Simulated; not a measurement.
## A computed series for CaCd2P2: pressure series

Consider CaCd$_{2}$P$_{2}$ (space group P-3m1, No. 164; a = 4.247 Å, c = 6.929 Å).

Cell and atoms are relaxed at each pressure.

Level of theory: PBEsol (PAW; 420 eV plane waves; no SOC).

Notes on the quantities. enthalpy: H = E + PV relative to the base's energy.

```json
[
 {"case": "base", "enthalpy": "–", "band gap": "0.88 eV", "density": "5.01 g/cm³", "width of the top valence band": "2.13 eV"},
 {"case": "pressure −2 GPa", "enthalpy": "-0.27 eV/atom", "band gap": "0.77 eV", "density": "4.85 g/cm³", "width of the top valence band": "2.04 eV"},
 {"case": "pressure −1 GPa", "enthalpy": "-0.14 eV/atom", "band gap": "0.83 eV", "density": "4.93 g/cm³", "width of the top valence band": "2.09 eV"},
 {"case": "pressure 3 GPa", "enthalpy": "+0.40 eV/atom", "band gap": "1.02 eV", "density": "5.24 g/cm³", "width of the top valence band": "2.25 eV"},
 {"case": "pressure 7 GPa", "enthalpy": "+0.90 eV/atom", "band gap": "1.14 eV", "density": "5.50 g/cm³", "width of the top valence band": "2.38 eV"},
 {"case": "pressure 15 GPa", "enthalpy": "+1.85 eV/atom", "band gap": "1.11 eV", "density": "5.93 g/cm³", "width of the top valence band": "2.49 eV"},
 {"case": "pressure 30 GPa", "enthalpy": "+3.47 eV/atom", "band gap": "0.86 eV", "density": "6.56 g/cm³", "width of the top valence band": "2.75 eV"},
 {"case": "pressure 50 GPa", "enthalpy": "+5.44 eV/atom", "band gap": "0.59 eV", "density": "7.22 g/cm³", "width of the top valence band": "2.98 eV"},
 {"case": "pressure 75 GPa", "enthalpy": "+7.68 eV/atom", "band gap": "0.32 eV", "density": "7.89 g/cm³", "width of the top valence band": "3.14 eV"},
 {"case": "pressure 100 GPa", "enthalpy": "+9.75 eV/atom", "band gap": "0.08 eV", "density": "8.46 g/cm³", "width of the top valence band": "3.46 eV"}
]
```

Load acts through the strain it causes; cell and atoms are relaxed under it. Whether these cells are dynamically stable was not tested. Competing high-pressure phases were not computed. A zero or small gap of CaCd2P2 under pressure 100 GPa can be the functional's error rather than a property of the material.
